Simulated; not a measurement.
(CdO)5/(ZnS)3 wurtzite (10-10) superlattice on CdO (CdO and ZnS held in this type, which need not be the stable form), space group Pmn2_1.

The geometry comes from a PBE relaxation.

```
CELL_PARAMETERS angstrom
      3.66994     0.00000     0.00000
      0.00000     5.79658     0.00000
      0.00000     0.00000    26.36836
ATOMIC_POSITIONS crystal
  Cd 0.00000 0.01024 0.00491
  O  0.00000 0.39292 0.99631
  Cd 0.50000 0.51212 0.03772
  O  0.50000 0.89597 0.04425
  Cd 0.50000 0.01493 0.12399
  O  0.50000 0.40053 0.11852
  Cd 0.00000 0.51368 0.15956
  O  0.00000 0.89903 0.16338
  Cd 0.00000 0.01454 0.24359
  O  0.00000 0.40028 0.24005
  Cd 0.50000 0.51454 0.28025
  O  0.50000 0.90028 0.28379
  Cd 0.50000 0.01368 0.36428
  O  0.50000 0.39903 0.36046
  Cd 0.00000 0.51493 0.39985
  O  0.00000 0.90053 0.40532
  Cd 0.00000 0.01212 0.48612
  O  0.00000 0.39597 0.47959
  Cd 0.50000 0.51024 0.51893
  O  0.50000 0.89292 0.52753
  Zn 0.50000 0.95913 0.60104
  S  0.50000 0.35572 0.60792
  Zn 0.00000 0.46369 0.65491
  S  0.00000 0.85783 0.65077
  Zn 0.00000 0.96149 0.73625
  S  0.00000 0.35589 0.73957
  Zn 0.50000 0.46149 0.78759
  S  0.50000 0.85589 0.78427
  Zn 0.50000 0.96369 0.86893
  S  0.50000 0.35783 0.87307
  Zn 0.00000 0.45913 0.92280
  S  0.00000 0.85572 0.91592
```

These are HSE06 with spin-orbit coupling (plane waves to 420 eV, PAW) values and carry that method's errors.  Its k-point mesh 5×3×1, Fermi–Dirac width 0.01 eV. HSE06 ran on meshes of its own (5×3×1); its edges and gaps are taken over the mesh and over extra points off it, mostly where PBE has its edges.

List the levels next to the gap at (0.000, 0.000, 0.500) of this cell's own (folded) zone, from the top of the valence band (the table ends after a fixed count of bands, which can cut a degenerate set).


| band | E − E_v (eV) |
|---|---|
| v8 | -0.550 |
| v7 | -0.550 |
| v6 | -0.239 |
| v5 | -0.239 |
| v4 | -0.124 |
| v3 | -0.124 |
| v2 | 0.000 |
| v1 | 0.000 |
| c1 | 0.196 |
| c2 | 0.196 |
| c3 | 0.949 |
| c4 | 0.949 |
| c5 | 1.996 |
| c6 | 1.996 |
| c7 | 2.788 |
| c8 | 2.788 |
